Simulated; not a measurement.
Take ZrO2 (space group Pca2_1, No. 29; a = 5.2566 Å, b = 5.0501 Å, c = 5.0704 Å) as the base. Axes: x, y, z lie along a, b, c of the conventional cell.

All numbers come from PBEsol/PAW, spin-orbit coupling left out.

Before the change:

The pressure comes out as -0.01 GPa. The shortest interatomic distance comes out as 2.035 Å.

Now apply this change: a pure shear with ε_xy = ε_yx = 0.0164; the atoms relax in the strained cell.

Problem. What happens to the energy relative to the base, pressure, shortest interatomic distance and largest internal atomic displacement?

Solution. The energy rises by 4.6 meV/atom; the pressure (mean of the normal stresses, compression positive) goes up by 0.28 GPa (-0.01 GPa → 0.27 GPa); the shortest interatomic distance falls by 0.0105 Å, from 2.035 Å to 2.024 Å; the largest internal atomic displacement comes out as 0.017 Å.

Stability against distortions was not tested. This is not the structure that ZrO2 has at room temperature and ambient pressure.
